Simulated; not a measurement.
Structure of liquid or glassy (it is in mid-quench) Si14Al12O46 (periodic cell): The frame is taken from the quench, at a set temperature of 2465 K (mean kinetic temperature of the ramp that ends there 2687 K), run with the CHGNet potential and a short-range wall. O atoms were pushed apart under 1.9 Å during the dynamics, to hinder bonds among them. The volume is set by the preparation, not predicted. It is a model cell: composition and starting density were chosen by hand, and all elements were melted together. The stretch lasted under a few ps.

```
CELL_PARAMETERS angstrom
      9.80049     0.00000     0.00000
      0.00000     9.80049     0.00000
      0.00000     0.00000     9.80049
ATOMIC_POSITIONS crystal
  Si 0.41141 0.33298 0.39458
  Si 0.84033 0.34181 0.00750
  Si 0.95990 0.29013 0.43172
  Si 0.64192 0.10651 0.73591
  Si 0.82613 0.70612 0.09441
  Si 0.41840 0.94411 0.93070
  Si 0.45576 0.62623 0.89494
  Si 0.10363 0.68872 0.16389
  Si 0.37964 0.49989 0.67675
  Si 0.09636 0.27047 0.13400
  Si 0.58674 0.70562 0.29232
  Si 0.17169 0.52225 0.42060
  Si 0.82416 0.73616 0.50320
  Si 0.64091 0.95590 0.47299
  Al 0.94157 0.52324 0.62432
  Al 0.68616 0.20957 0.27028
  Al 0.33697 0.91232 0.19993
  Al 0.11550 0.37927 0.83087
  Al 0.21561 0.19328 0.32984
  Al 0.37797 0.99790 0.48924
  Al 0.14610 0.02427 0.76271
  Al 0.85191 0.84073 0.78032
  Al 0.29832 0.18228 0.69237
  Al 0.57127 0.40798 0.13836
  Al 0.64969 0.38538 0.64621
  Al 0.09626 0.69381 0.83380
  O  0.44928 0.77348 0.27520
  O  0.26220 0.98226 0.89665
  O  0.05127 0.86160 0.77297
  O  0.53995 0.27173 0.29298
  O  0.65931 0.03599 0.31670
  O  0.52560 0.55419 0.73323
  O  0.48150 0.47441 0.98871
  O  0.44943 0.98569 0.07790
  O  0.05973 0.51272 0.75270
  O  0.56612 0.55135 0.23762
  O  0.33435 0.20357 0.49353
  O  0.79169 0.89399 0.50841
  O  0.49530 0.86746 0.50644
  O  0.80818 0.34502 0.37814
  O  0.31041 0.40067 0.29732
  O  0.14108 0.37795 0.02546
  O  0.07008 0.29439 0.28915
  O  0.85471 0.73870 0.92651
  O  0.79385 0.52554 0.04922
  O  0.12931 0.20522 0.76496
  O  0.05497 0.42468 0.47761
  O  0.69071 0.77931 0.15982
  O  0.95422 0.71469 0.20026
  O  0.28653 0.53723 0.55425
  O  0.47471 0.78504 0.93019
  O  0.23036 0.15686 0.15000
  O  0.31107 0.03091 0.33025
  O  0.07972 0.62988 0.00018
  O  0.90821 0.33702 0.85807
  O  0.68725 0.28200 0.08290
  O  0.64070 0.26839 0.78352
  O  0.49083 0.04688 0.79893
  O  0.68792 0.71933 0.42194
  O  0.98265 0.66468 0.49607
  O  0.46724 0.41011 0.53113
  O  0.29315 0.61311 0.80351
  O  0.63821 0.09078 0.56912
  O  0.77881 0.46642 0.58786
  O  0.03180 0.13677 0.47638
  O  0.16238 0.83954 0.21313
  O  0.33888 0.35582 0.75859
  O  0.81373 0.70903 0.67166
  O  0.15877 0.54863 0.25559
  O  0.93610 0.25304 0.10140
  O  0.76960 0.02766 0.78771
  O  0.26717 0.01346 0.63985
```

Calculation: PBE, scalar-relativistic without spin-orbit coupling (plane waves to 420 eV, PAW). Sampling: the zone centre alone; Fermi-Dirac width 0.1 eV; no spin polarisation.

Q: What static pressure (without the ions' kinetic part) does the frame have on this sampling and cutoff?

A: 1.12 GPa

Q: Which atoms bear the largest forces, and how large is the r.m.s. force component?

A: O50 (8.60 eV/Å along [-0.71, 0.32, -0.63]), O30 (7.82 eV/Å along [-0.85, 0.51, 0.15]), Al18 (7.60 eV/Å along [0.02, -0.64, 0.77]), Al16 (7.13 eV/Å along [0.90, -0.43, -0.03]), Si1 (6.54 eV/Å along [0.86, -0.17, 0.48]), Si11 (5.81 eV/Å along [0.55, -0.35, -0.76]), O35 (5.77 eV/Å along [-0.13, 0.91, -0.39]), O49 (5.77 eV/Å along [-0.97, 0.10, 0.21]). The r.m.s. component is 2.19 eV/Å.
